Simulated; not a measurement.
## Heterobilayers with TiSe2

Plane-wave PAW runs of the program at PBE+D3(BJ), 420 eV, without spin–orbit coupling; bilayers in 1×1 cells each in the registry named, which need not be the lowest; interaction energies of the frozen layers; gaps on sampled points. Unlike sheets are strained to one cell, and sheets marked ML, silicene, germanene, stanene, blue-P, arsenene, antimonene, bismuthene, InS, InTe and GaTe are predicted or substrate-bound forms, here free.

```tsv
bilayer	spacing (Å)	interaction (meV/Å²)
TiS2 on TiSe2, parallel; TiSe2 octahedral (1T); TiS2 octahedral (1T); facing atoms over hollows or bridges	(withheld)	(withheld)
TiSe2 on TaSe2, parallel, shifted by (1/3,2/3); TaSe2 trigonal-prismatic (1H); TiSe2 octahedral (1T); facing atoms over hollows or bridges	2.82	-36.4
TiSe2 on HfS2, parallel; HfS2 octahedral (1T); TiSe2 octahedral (1T); facing atoms over hollows or bridges	2.88	-26.0
MoTe2 on TiSe2, parallel; TiSe2 octahedral (1T); MoTe2 trigonal-prismatic (1H); facing atoms over hollows or bridges	3.00	-36.6
TiSe2 on PtS2, parallel; PtS2 octahedral (1T); TiSe2 octahedral (1T); facing atoms over hollows or bridges	2.64	-32.4
TiSe2 on GaS, parallel, shifted by (1/3,2/3); TiSe2 octahedral (1T); facing atoms over hollows or bridges	2.93	-23.3
TiSe2 on WTe2, antiparallel; WTe2 trigonal-prismatic (1H), a metastable form; TiSe2 octahedral (1T); facing atoms over hollows or bridges	3.00	-36.6
TiSe2 on CaF2-ML, antiparallel, shifted by (2/3,1/3); TiSe2 octahedral (1T); facing atoms over hollows or bridges	(withheld)	(withheld)
```

Fill in the missing entries.


- TiS2 on TiSe2, parallel; TiSe2 octahedral (1T); TiS2 octahedral (1T); facing atoms over hollows or bridges, spacing (Å): 2.77
- TiS2 on TiSe2, parallel; TiSe2 octahedral (1T); TiS2 octahedral (1T); facing atoms over hollows or bridges, interaction (meV/Å²): -31.9
- TiSe2 on CaF2-ML, antiparallel, shifted by (2/3,1/3); TiSe2 octahedral (1T); facing atoms over hollows or bridges, spacing (Å): 2.68
- TiSe2 on CaF2-ML, antiparallel, shifted by (2/3,1/3); TiSe2 octahedral (1T); facing atoms over hollows or bridges, interaction (meV/Å²): -19.1
